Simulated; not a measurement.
## SnSe: carrier doping

The parent structure is SnSe (space group Pnma, No. 62).

```cif
data_Se4Sn4
_chemical_formula_sum 'Sn4 Se4'
_space_group_name_H-M_alt 'Pnma'
_space_group_IT_number 62
_space_group_name_Hall '-P 2ac 2n'
_cell_length_a 11.23008
_cell_length_b 4.11174
_cell_length_c 4.23722
_cell_angle_alpha 90.000
_cell_angle_beta 90.000
_cell_angle_gamma 90.000
loop_
_space_group_symop_operation_xyz
  'x, y, z'
  '-x, -y, -z'
  '-x+1/2, -y, z+1/2'
  'x+1/2, y, -z+1/2'
  'x+1/2, -y+1/2, -z+1/2'
  '-x+1/2, y+1/2, z+1/2'
  '-x, y+1/2, -z'
  'x, -y+1/2, z'
loop_
_atom_site_label
_atom_site_type_symbol
_atom_site_symmetry_multiplicity
_atom_site_Wyckoff_symbol
_atom_site_fract_x
_atom_site_fract_y
_atom_site_fract_z
_atom_site_occupancy
Sn1 Sn 4 c 0.38332 0.25000 0.42771 1
Se1 Se 4 c 0.14098 0.25000 0.48071 1
```

Carriers are added at fixed cell with a uniform background; the Fermi–Dirac width is that of 300 K.

Calculations: plane-wave PAW DFT at the PBEsol-D3(BJ) level (unnamed code 420 eV), spin-orbit coupling left out.

Notes on the quantities. Fermi level from band edge: Fermi level relative to the doped band's edge (positive inside the band; to 0.05 eV).

```json
[
 {"change": "undoped", "gap between the host's bands": "0.21 eV", "Fermi level from band edge": "–", "largest internal atomic displacement": "–"},
 {"change": "electrons 2.0×10^21 cm⁻³", "gap between the host's bands": "0.14 eV", "Fermi level from band edge": "+0.55 eV", "largest internal atomic displacement": "0.060 Å"},
 {"change": "electrons 3.0×10^21 cm⁻³", "gap between the host's bands": "0.10 eV", "Fermi level from band edge": "+0.65 eV", "largest internal atomic displacement": "0.094 Å"},
 {"change": "holes 2.0×10^21 cm⁻³", "gap between the host's bands": "0.22 eV", "Fermi level from band edge": "+0.60 eV", "largest internal atomic displacement": "0.050 Å"}
]
```

Charged cell with a jellium background: band edges are those of the host's band count, energies are not comparable with the neutral cell, and many-body gap narrowing is missing. No phonon test of stability was made. The program warned that a D3 coordination switch lies within reach, so dispersion energies are less smooth here. The zero or small gap of SnSe can change with the level of theory.
